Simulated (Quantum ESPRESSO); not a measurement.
**A self-consistent single point of Mg14CuSi (P-6m2, 16 atoms in the cell) with Quantum ESPRESSO**

Computed with PBEsol, SSSP 1.1.2 efficiency (PBE) pseudopotentials (plane waves; Quantum ESPRESSO).

Input as run:

```fortran
&CONTROL
  calculation = 'scf'
  prefix = 'scf'
  outdir = './work'
  pseudo_dir = './'
  tprnfor = .true.
  tstress = .true.
/
&SYSTEM
  ibrav = 0
  nat = 16
  ntyp = 3
  ecutwfc = 50
  ecutrho = 400
  occupations = 'smearing'
  smearing = 'marzari-vanderbilt'
  degauss = 0.0073499
  input_dft = 'pbesol'
/
&ELECTRONS
  conv_thr = 1e-10
/
ATOMIC_SPECIES
Mg    24.3050  Mg.pbe-n-kjpaw_psl.0.3.0.UPF
Si    28.0850  Si.pbe-n-rrkjus_psl.1.0.0.UPF
Cu    63.5460  Cu_pbe_v1.2.uspp.F.UPF
ATOMIC_POSITIONS {angstrom}
Mg    4.625262451    2.670396521    0.000000000
Mg    3.086594895    0.005346139    0.000000000
Mg    1.547927340    2.670396521    0.000000000
Mg    4.627253304    2.671545941    5.091985000
Mg    3.086594895    0.003047299    5.091985000
Mg    1.545936486    2.671545941    5.091985000
Mg   -1.583176254    4.478140024    2.520023377
Mg    1.583176254    4.478140024    7.663946624
Mg    0.000000000    1.735998315    2.520023377
Mg   -1.583176254    4.478140024    7.663946624
Mg    1.583176254    4.478140024    2.520023377
Mg    0.000000000    1.735998315    7.663946624
Mg    3.086594895    1.782046394    2.530105507
Mg    3.086594895    1.782046394    7.653864493
Si    0.000000000    0.000000000    5.091985000
Cu    0.000000000    0.000000000    0.000000000
K_POINTS {automatic}
8 8 5  0 0 0
CELL_PARAMETERS {angstrom}
   6.173189791     0.000000000     0.000000000
  -3.086594895     5.346139181     0.000000000
   0.000000000     0.000000000    10.183970000
```

Output, abridged:

```
     file Mg.pbe-n-kjpaw_psl.0.3.0.UPF: wavefunction(s)  3S renormalized

     Message from routine setup:
     using ibrav=0 with symmetry is DISCOURAGED, use correct ibrav instead
     G-vector sticks info
     --------------------
     sticks:   dense  smooth     PW     G-vecs:    dense   smooth      PW
     Sum        3757    1891    511               306339   108429   15735

     bravais-lattice index     =            0
     lattice parameter (alat)  =      11.6656  a.u.
     unit-cell volume          =    2268.1073 (a.u.)^3
     number of atoms/cell      =           16
     number of atomic types    =            3
     number of electrons       =        51.00
     number of Kohn-Sham states=           31
     kinetic-energy cutoff     =      50.0000  Ry
     charge density cutoff     =     400.0000  Ry
     scf convergence threshold =      1.0E-10
     mixing beta               =       0.7000
     number of iterations used =            8  plain     mixing
     Exchange-correlation= PBESOL
                           (   1   4  10   8   0   0   0)

     crystal axes: (cart. coord. in units of alat)
               a(1) = (   1.000000   0.000000   0.000000 )
               a(2) = (  -0.500000   0.866025   0.000000 )
               a(3) = (   0.000000   0.000000   1.649710 )

     reciprocal axes: (cart. coord. in units 2 pi/alat)
               b(1) = (  1.000000  0.577350 -0.000000 )
               b(2) = (  0.000000  1.154701  0.000000 )
               b(3) = (  0.000000 -0.000000  0.606167 )

     ./Mg.pbe-n-kjpaw_psl.0.3.0.UPF
     Pseudo is Projector augmented-wave + core cor, Zval =  2.0
     Shape of augmentation charge: PSQ
     Using radial grid of 1129 points,  4 beta functions with:
     Q(r) pseudized with 0 coefficients

     ./Si.pbe-n-rrkjus_psl.1.0.0.UPF
     Pseudo is Ultrasoft + core correction, Zval =  4.0
     Using radial grid of 1141 points,  6 beta functions with:
     Q(r) pseudized with 0 coefficients

     ./Cu_pbe_v1.2.uspp.F.UPF
     Pseudo is Ultrasoft + core correction, Zval = 19.0
     Using radial grid of  867 points,  6 beta functions with:
     Q(r) pseudized with  8 coefficients,  rinner =    1.150   1.150   1.150
                                                       1.150   1.150

     atomic species   valence    mass     pseudopotential
     Mg                2.00    24.30500     Mg( 1.00)
     Si                4.00    28.08500     Si( 1.00)
     Cu               19.00    63.54600     Cu( 1.00)

     12 Sym. Ops. (no inversion) found

   Cartesian axes

     site n.     atom                  positions (alat units)
         1        Mg     tau(   1) = (   0.7492500   0.4325797   0.0000000  )
         2        Mg     tau(   2) = (   0.5000000   0.0008660   0.0000000  )
         3        Mg     tau(   3) = (   0.2507500   0.4325797   0.0000000  )
         4        Mg     tau(   4) = (   0.7495725   0.4327659   0.8248548  )
         5        Mg     tau(   5) = (   0.5000000   0.0004936   0.8248548  )
         6        Mg     tau(   6) = (   0.2504275   0.4327659   0.8248548  )
         7        Mg     tau(   7) = (  -0.2564600   0.7254175   0.4082206  )
         8        Mg     tau(   8) = (   0.2564600   0.7254175   1.2414889  )
         9        Mg     tau(   9) = (   0.0000000   0.2812158   0.4082206  )
        10        Mg     tau(  10) = (  -0.2564600   0.7254175   1.2414889  )
        11        Mg     tau(  11) = (   0.2564600   0.7254175   0.4082206  )
        12        Mg     tau(  12) = (   0.0000000   0.2812158   1.2414889  )
        13        Mg     tau(  13) = (   0.5000000   0.2886751   0.4098538  )
        14        Mg     tau(  14) = (   0.5000000   0.2886751   1.2398557  )
        15        Si     tau(  15) = (   0.0000000   0.0000000   0.8248548  )
        16        Cu     tau(  16) = (   0.0000000   0.0000000   0.0000000  )

     number of k points=    30  Marzari-Vanderbilt smearing, width (Ry)=  0.0073
                       cart. coord. in units 2pi/alat
        k(    1) = (   0.0000000   0.0000000   0.0000000), wk =   0.0062500
        k(    2) = (   0.0000000   0.0000000   0.1212335), wk =   0.0125000
        k(    3) = (   0.0000000   0.0000000   0.2424669), wk =   0.0125000
   [... 27 lines left out ...]

     Dense  grid:   306339 G-vectors     FFT dimensions: (  75,  75, 125)

     Smooth grid:   108429 G-vectors     FFT dimensions: (  54,  54,  90)

     Initial potential from superposition of free atoms

     starting charge      49.9865, renormalised to      51.0000

     Self-consistent Calculation

     iteration #  1     ecut=    50.00 Ry     beta= 0.70
     Davidson diagonalization with overlap
     ethr =  1.00E-02,  avg # of iterations =  2.2

     total energy              =    -869.66579608 Ry
     estimated scf accuracy    <       4.76033318 Ry

     iteration #  2     ecut=    50.00 Ry     beta= 0.70
     Davidson diagonalization with overlap
     ethr =  9.33E-03,  avg # of iterations = 10.2

     total energy              =    -861.38513857 Ry
     estimated scf accuracy    <     226.78120562 Ry

     iteration #  3     ecut=    50.00 Ry     beta= 0.70
     Davidson diagonalization with overlap
     ethr =  9.33E-03,  avg # of iterations =  9.5

     total energy              =    -873.05426597 Ry
     estimated scf accuracy    <       1.19024150 Ry

   [... 11 blocks of this kind left out ...]

     iteration # 15     ecut=    50.00 Ry     beta= 0.70
     Davidson diagonalization with overlap
     ethr =  1.54E-10,  avg # of iterations =  1.9

     total energy              =    -873.22058322 Ry
     estimated scf accuracy    <       0.00000001 Ry

     iteration # 16     ecut=    50.00 Ry     beta= 0.70
     Davidson diagonalization with overlap
     ethr =  2.78E-11,  avg # of iterations =  8.8

     End of self-consistent calculation

          k = 0.0000 0.0000 0.0000 ( 13525 PWs)   bands (ev):

  -107.9312 -65.3370 -65.3302 -65.3302  -3.8560  -2.0765  -1.4530   0.4410
     1.5408   1.5742   1.5742   1.6039   1.6039   1.7288   1.7288   2.1175
     2.3167   2.5770   2.5770   3.0661   3.1477   3.1727   3.1727   3.2896
     3.3572   3.3572   3.4148   4.1041   4.3155   4.3155   4.3971

          k = 0.0000 0.0000 0.1212 ( 13513 PWs)   bands (ev):

  -107.9312 -65.3370 -65.3302 -65.3302  -3.8429  -2.2493  -1.1741   0.3967
     1.4007   1.5740   1.5740   1.5862   1.5862   1.7769   1.7769   1.9384
     2.3691   2.5998   2.5998   2.6697   3.0044   3.0044   3.0876   3.2698
     3.2698   3.4293   4.1563   4.4427   4.5037   4.5037   4.7135

   [... 28 blocks of this kind left out ...]

     the Fermi energy is     4.4463 ev

!    total energy              =    -873.22058323 Ry
     estimated scf accuracy    <          7.4E-11 Ry
     smearing contrib. (-TS)   =      -0.00039038 Ry
     internal energy E=F+TS    =    -873.22019286 Ry

     The total energy is F=E-TS. E is the sum of the following terms:
     one-electron contribution =    -516.46759579 Ry
     hartree contribution      =     274.06774983 Ry
     xc contribution           =     -66.60951920 Ry
     ewald contribution        =    -137.93446642 Ry
     one-center paw contrib.   =    -426.27636128 Ry

     convergence has been achieved in  16 iterations

     Forces acting on atoms (cartesian axes, Ry/au):

     atom    1 type  1   force =     0.00008647    0.00004992    0.00000000
     atom    2 type  1   force =    -0.00000000   -0.00009985    0.00000000
     atom    3 type  1   force =    -0.00008647    0.00004992    0.00000000
     atom    4 type  1   force =    -0.00054395   -0.00031405    0.00000000
     atom    5 type  1   force =     0.00000000    0.00062810    0.00000000
     atom    6 type  1   force =     0.00054395   -0.00031405    0.00000000
     atom    7 type  1   force =     0.00046121   -0.00026628   -0.00014040
     atom    8 type  1   force =    -0.00046121   -0.00026628    0.00014040
     atom    9 type  1   force =     0.00000000    0.00053256   -0.00014040
     atom   10 type  1   force =     0.00046121   -0.00026628    0.00014040
     atom   11 type  1   force =    -0.00046121   -0.00026628   -0.00014040
     atom   12 type  1   force =     0.00000000    0.00053256    0.00014040
     atom   13 type  1   force =    -0.00000000   -0.00000000    0.00343537
     atom   14 type  1   force =     0.00000000    0.00000000   -0.00343537
     atom   15 type  2   force =     0.00000000    0.00000000    0.00000000
     atom   16 type  3   force =     0.00000000    0.00000000    0.00000000

     Total force =     0.005161     Total SCF correction =     0.000005

          total   stress  (Ry/bohr**3)                   (kbar)     P=       -8.29
  -0.00002680   0.00000000   0.00000000           -3.94        0.00        0.00
   0.00000000  -0.00002680   0.00000000            0.00       -3.94        0.00
   0.00000000   0.00000000  -0.00011551            0.00        0.00      -16.99

   JOB DONE.
```

The run converged in 16 iterations.

The starting cell comes from a database of computed structures (which also holds hypothetical and non-ambient phases and stackings), without a prior relaxation at this level. Spin polarisation is off.

Cost on one core of a shared machine: roughly 20 min.
